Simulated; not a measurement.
Base system: Ir in the fcc (Cu type) structure (space group Fm-3m, No. 225; a = 3.872 Å; relaxed with 0.1 eV smearing). Axes: x, y, z lie along the cube axes.

The values are results of PBE/PAW, scalar-relativistic without spin-orbit coupling, not measurements.

Strains are applied to the cell and any free atomic positions relax.

One change was made to it. Results:

```json
[
 {"quantity": "shortest interatomic distance", "base": "2.738 Å", "after": "2.738 Å"},
 {"quantity": "energy relative to the base (free energy F)", "base": "0 meV/atom", "after": "+2.6 meV/atom"}
]
```

Problem. What was done to the base?
A) uniaxial strain ε_zz = +0.50 %
B) uniaxial strain ε_zz = +1.00 %
C) uniaxial strain ε_zz = −0.50 %
D) uniaxial strain ε_zz = −2.50 %
E) uniaxial strain ε_zz = +2.50 %

Solution. B, uniaxial strain ε_zz = +1.00 %. For comparison, the energy relative to the base in the other runs: uniaxial strain ε_zz = +2.50 % gives +16 meV/atom; uniaxial strain ε_zz = +0.50 % gives +0.7 meV/atom; uniaxial strain ε_zz = −2.50 % gives +17 meV/atom; uniaxial strain ε_zz = −0.50 % gives +0.7 meV/atom.

No phonon test of stability was made. All final runs are without spin polarisation.
